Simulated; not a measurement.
Consider Ru in the hcp (Mg type) structure (space group P6_3/mmc, No. 194; relaxed with 0.1 eV smearing).

```
CELL_PARAMETERS angstrom
      2.72191     0.00000     0.00000
     -1.36096     2.35725     0.00000
      0.00000     0.00000     4.29398
ATOMIC_POSITIONS crystal
  Ru 0.66667 0.33333 0.75000
  Ru 0.33333 0.66667 0.25000
```

Cartesian axes are those of the cell as printed.

Level of theory: PBE, no SOC.

Strains are applied to the cell and any free atomic positions relax.

One change was made to it. Results:

The pressure (mean of the normal stresses, compression positive) goes from zero to 0.2 GPa; the energy increases by 6.5 meV/atom; the shortest interatomic distance drops by 0.031 Å, from 2.661 Å to 2.630 Å.

**Question.** Which change produced these results?
A. tensor shear ε_xz = +1.43 %
B. tensor shear ε_xz = +1.14 %
C. tensor shear ε_xz = +0.57 %

**Answer.** A, tensor shear ε_xz = +1.43 %. For comparison, the energy relative to the base in the other runs: tensor shear ε_xz = +0.57 % gives +1.0 meV/atom; tensor shear ε_xz = +1.14 % gives +4.1 meV/atom.

Whether these cells are dynamically stable was not tested. All final runs are without spin polarisation.
